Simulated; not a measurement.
Starting structure for a constructed model of the (100) surface of fcc Ir, a layer of Nb in place of the second plane (bottom of the slab: a bare face, its two planes held).

```
CELL_PARAMETERS angstrom
      2.73720     0.00000     0.00000
      0.00000     2.73720     0.00000
      0.00000     0.00000    26.00000
ATOMIC_POSITIONS crystal
  Ir 0.50000 0.50000 0.30859
  Ir 0.00000 0.00000 0.38303
  Ir 0.50000 0.50000 0.45747
  Ir 0.00000 0.00000 0.53191
  Nb 0.50000 0.50000 0.61166
  Ir 0.00000 0.00000 0.69141
```

These are PBE (plane waves to 420 eV, PAW) values and carry that method's errors.

Set-up: 6 atoms, 10.0 Å thick at the start (thin: gaps and levels are the slab's own); mesh 14x14x1; 0.1 eV smearing; dipole correction on; 2 atoms held, the rest relaxed; held to the start's symmetry, so lower structures may exist; no spin, no spin-orbit, no U. Held atoms (counted from 1): 1, 2.

Problem. Which atoms move most when this structure relaxes, how far, and what energy is gained?

Solution. the energy falls by 0.11 eV. It is one candidate, not shown to be the stable structure of the face. Moves over a fifth of the largest (Å, atoms counted from 1):

```tsv
atom	Δx	Δy	Δz
Ir6	0.00	0.00	-0.16
```

Path of the relaxation:

```
step  E − E_final (eV)  largest force component (eV/Å)
----  ----------------  ------------------------------
1                0.109                           1.204
2                0.103                           1.528
3                0.005                           0.230
4                0.000                           0.063
5                0.000                           0.015
```
